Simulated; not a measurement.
## BeO, point defects

Base system: a 24-atom supercell of BeO in the wurtzite structure (space group P6_3mc, No. 186; a = 2.693 Å, c = 4.373 Å) at its relaxed geometry.

One neutral defect a cell, atoms relaxed at fixed cell.

All numbers come from PBEsol, no spin-orbit coupling.

| variant | pressure | total moment of the cell | gap of the supercell | largest displacement of a host atom from its site in the perfect cell |
|---|---|---|---|---|
| perfect supercell | 0.0 GPa | – | 7.51 eV | – |
| Ba on a Be site | … | 0.0 μB | … | … |
| O interstitial (started 1.49 Å from the nearest host atom), unshaken start | 14.9 GPa | 0.0 μB | 5.49 eV | 0.69 Å |
| Be vacancy, unshaken start | 2.5 GPa | 2.0 μB | zero | 0.19 Å |

Task: Some entries are withheld; estimate them.

Result: 
- Ba on a Be site, pressure: 35.8 GPa
- Ba on a Be site, gap of the supercell: 5.42 eV
- Ba on a Be site, largest displacement of a host atom from its site in the perfect cell: 0.68 Å

The magnetic state is the one reached from the starting moments; the real material's order can differ, and small cells can't hold many antiferromagnetic ones. The cell is small, so the values are those of an ordered compound at a high defect concentration; dilute-limit values will differ. The mesh was chosen for an insulator and is coarse for the gapless case. The vacancy and the interstitial started with the host atoms on their perfect sites, in a supercell without symmetry; Ba on a Be site started slightly shaken. Each may have relaxed to a local minimum. Starting moments died away, wholly or in part, for Ba on a Be site and O interstitial (started 1.49 Å from the nearest host atom); another magnetic solution may exist.
